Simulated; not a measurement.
What biaxial strain −2.47 %, plane normal [001], relaxed out of plane does to P-6m2 Ti2InB2

Start from Ti2InB2 (space group P-6m2, No. 187; a = 3.0821 Å, c = 7.9361 Å; a known layered ternary boride, here with its computed relaxed cell). Axes: x lies along a and z along c of the hexagonal cell.

Modification: compressive biaxial strain of 2.47 % in the plane normal to [001], as in epitaxy on a mismatched substrate; the out-of-plane cell vector and the atoms relax.

The values are results of PBE, PAW, 420 eV (no spin-orbit coupling), not measurements. k-mesh 17×17×6 (Γ-centred); smearing 0.05 eV (Fermi–Dirac).

```json
[
 {"quantity": "volume per atom", "base": "13.06 Å³", "changed": "12.56 Å³", "shift": "-0.50 Å³"},
 {"quantity": "space group", "base": "P-6m2 (No. 187)", "changed": "P-6m2 (No. 187)", "shift": "–"},
 {"quantity": "shortest interatomic distance", "base": "1.779 Å", "changed": "1.735 Å", "shift": "-0.044 Å"},
 {"quantity": "pressure (mean of the normal stresses, compression positive)", "base": "0.0 GPa", "changed": "7.1 GPa", "shift": "+7.1 GPa"},
 {"quantity": "band gap", "base": "zero", "changed": "zero", "shift": "–"},
 {"quantity": "out-of-plane strain (rough)", "base": "–", "changed": "+1.10 %", "shift": "–"}
]
```

Final structure (turned so that z lies along the plane normal):

```xyz
5
Lattice="3.0059 0.0000 0.0000 1.5030 2.6032 0.0000 0.0000 0.0000 8.0236" Properties=species:S:1:pos:R:3 pbc="T T T"
Ti     1.5030     0.8677     5.5644
Ti     1.5030     0.8677     2.4592
In     0.0000     0.0000     0.0000
B      0.0000     0.0000     4.0118
B      3.0059     1.7355     4.0118
```

Cost of the whole job for the changed cell (relaxation, final SCF and bands): around 110 core-seconds (rough).

Without a gap, meshes like the base's 17×17×6 leave anisotropic stresses uncertain by several tenths of a GPa, and small strain energies with them. Stability against distortions was not tested. The final runs are not spin-polarised. An odd electron count without spin: Ti2InB2.
